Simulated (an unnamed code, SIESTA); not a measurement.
Code comparison for Mg₆CoMo (Amm2, 8 atoms in the cell)

Self-consistent single point.

```
CELL_PARAMETERS angstrom
      4.77093     0.00000     0.00000
      0.00000     2.99149     5.60744
      0.00000    -2.99149     5.60744
ATOMIC_POSITIONS crystal
  Mg 0.00000 0.34487 0.82067
  Mg 0.00000 0.82067 0.34487
  Mg 0.00000 0.32590 0.32590
  Mg 0.50000 0.16577 0.67963
  Mg 0.50000 0.67963 0.16577
  Mg 0.50000 0.17115 0.17115
  Co 0.00000 0.79786 0.79786
  Mo 0.50000 0.69416 0.69416
```

Shared settings, as the unnamed code writes them: kpoints.mp_grid.grid = 3 3 3; scf.occupations.method = fermi_dirac; scf.occupations.width = 0.0073 Ry. Potentials and cutoffs stand in the table.

```json
[
 {"code": "unnamed code", "model": "PBEsol, PAW files made with PBE", "pressure (GPa)": "-5.82", "cutoff": "30.9 Ry"},
 {"code": "SIESTA", "model": "GGA PBEsol, numerical atomic orbitals DZP, PseudoDojo PBEsol standard norm-conserving potentials (rewritten from UPF to PSML)", "pressure (GPa)": "-3.37", "cutoff": "grid 400 Ry"}
]
```

On the unnamed code's run: spin polarisation is off.

The spread over the programs that give each value: pressure within 2.45 GPa.

SIESTA uses small atom-centred bases, whose incompleteness enters pressures, forces and empty levels differently from a plane-wave cutoff. The unnamed code's pressure is given at a fixed set of plane waves, as the other plane-wave codes print theirs.

On the base mesh (4 3 3) the same programs gave: the unnamed code pressure -5.82 GPa; SIESTA pressure -3.37 GPa.

The starting cell comes from a database of computed structures (which also holds hypothetical and non-ambient phases and stackings), without a prior relaxation at this level. Its lattice was rescaled by a random factor within 2.5 % of one.

Left out of this page: CP2K (unsound by tests on forces, stress, charge or solver warnings).

Keys are those of the unnamed code.
